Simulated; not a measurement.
```xyz
3
Lattice="3.5295 0.0000 0.0000 -1.7647 3.0566 0.0000 0.0000 0.0000 4.9516" Properties=species:S:1:pos:R:3 pbc="T T T"
Zr     0.0000     0.0000     0.3933
Se     1.7647     1.0189     3.5678
O      0.0000     2.0378     0.9906
```

No spin polarisation.

Calculations: r2SCAN+rVV10, no spin-orbit coupling. k-mesh 11×11×7 (Γ-centred); smearing 0.05 eV (Fermi–Dirac).

Problem. Predict the gap character, band gap and electron mass.

Solution. The gap character (in this cell's own zone, which can be folded) comes out as indirect, Γ → K. The band gap is 0.79 eV and the electron mass (principal values) is 0.71, 0.81, 0.81 mₑ.

These are small ordered cells, not random alloys; other orderings at the same x differ. Masses are band curvatures over ±0.01 Å⁻¹ around the edge. Relaxations keep the symmetry of their start, so a distortion to a lower symmetry or another phase is not found.
